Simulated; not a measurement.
Dislocation cores: AgCl (rock salt), {110} screw dipole

Calculation: PBE (plane waves to 420 eV, PAW).

Two lines of opposite Burgers vector (3.968 Å) along the third cell vector, in a periodic array with alternating signs; 64 atoms, 1 lattice period(s) along the line, lines started 11.223 Å apart from the isotropic elastic field, cell sheared by the plastic strain and held. Neutral cell; one period admits no reconstruction along the line. Start: start 0.03 of the period along x. k-points: Γ-centred 1×1×6 mesh; occupations: Fermi-Dirac, 0.050 eV; spin polarisation not allowed. No spin-orbit coupling.

The search over starts was small; the energy is an upper bound for this cell.

* **energy over the perfect cell per length of line (core and elastic energy of this array)**: 0.062 eV/Å
* **distance between the nearest two lines after relaxation**: 11.3 Å
* **pressure of the held cell**: 1.08 GPa
* **place of the lines against their start**: moved by about 2 Å
* **number of neighbours within 3.152 Å**: 4 for 2 atoms, 5 for 21 atoms, 6 for 40 atoms, 7 for 1 atom
* **mean Ag-Ag distance (least to greatest)**: 3.058 Å (3.024 to 3.103)
* **mean Ag-Cl distance (least to greatest)**: 2.776 Å (2.521 to 3.119)
* **Kohn-Sham gap of the cell on its k-mesh**: 0.95 eV
* **weight of the highest filled level on the atoms near the cores**: 0.20
* **weight of the lowest empty level on the atoms near the cores**: 0.44
